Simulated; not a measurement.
Take CdSe in the zinc blende structure (space group F-43m, No. 216; a = 6.082 Å) as the base. Axes: x, y, z lie along the cube axes.

Structures relaxed with DFT with PBEsol, PAW potentials and a 420 eV plane-wave cutoff, scalar-relativistic without spin-orbit coupling.

Base:

Simulated powder pattern, Co Kα, λ = 1.79026 Å (kinematic, ideal powder, no thermal factors, no anomalous dispersion; the 14 strongest lines at most, above 2 %, up to 2θ = 90°):

```json
[
 {"2θ (°)": "29.54", "I/Imax (%)": "100", "hkl": "(111)"},
 {"2θ (°)": "34.24", "I/Imax (%)": "3.2", "hkl": "(200)"},
 {"2θ (°)": "49.20", "I/Imax (%)": "72", "hkl": "(220)"},
 {"2θ (°)": "58.44", "I/Imax (%)": "44", "hkl": "(311)"},
 {"2θ (°)": "72.13", "I/Imax (%)": "12", "hkl": "(400)"},
 {"2θ (°)": "79.81", "I/Imax (%)": "18", "hkl": "(331)"}
]
```

Modification: biaxial strain −1.51 %, plane normal [101], relaxed out of plane (Cartesian); in-plane vectors clamped, the third vector and the atoms free.

Task: How do the reflections move or split?

Result: 
Simulated powder pattern, Co Kα, λ = 1.79026 Å (kinematic, ideal powder, no thermal factors, no anomalous dispersion; the 14 strongest lines at most, above 2 %, up to 2θ = 90°):

| 2θ (°) | I/Imax (%) | hkl |
|---|---|---|
| 29.38 | 97 | (111) |
| 30.00 | 100 | (1 1 -1) |
| 48.39 | 25 | (202) |
| 49.61 | 93 | (220) |
| 50.01 | 23 | (2 0 -2) |
| 57.99 | 31 | (311) |
| 59.07 | 43 | (131) |
| 59.42 | 12 | (1 3 -1) |
| 72.14 | 15 | (400) |
| 73.42 | 7.3 | (040) |
| 78.49 | 6.1 | (313) |
| 80.05 | 11 | (331) |
| 80.98 | 13 | (3 3 -1) |
| 81.29 | 6.0 | (3 1 -3) |

The indices refer to the base's conventional cell; one index is shown for lines that coincide. The space group is now Imm2 (No. 44).

Whether these cells are dynamically stable was not tested.
